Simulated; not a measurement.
**Pressure series in KNbO3**

Consider KNbO$_{3}$ (space group P4mm, No. 99; a = 3.969 Å, c = 4.067 Å).

Cell and atoms are relaxed at each pressure.

Computed with Kohn–Sham DFT with the PBEsol functional, run with PAW and 420 eV plane waves, spin-orbit coupling left out.

Candidates:
(a) pressure 5 GPa
(b) pressure 0.3 GPa
(c) pressure 10 GPa

For the base:

- Band gap = 1.57 eV

Order them by band gap, lowest first.

(b) pressure 0.3 GPa (1.57 eV), (a) pressure 5 GPa (1.60 eV), (c) pressure 10 GPa (1.63 eV)

Load acts through the strain it causes; cell and atoms are relaxed under it. No phonon test of stability was made. No other phases were tried under pressure. This is not the structure that KNbO3 has at room temperature and ambient pressure.
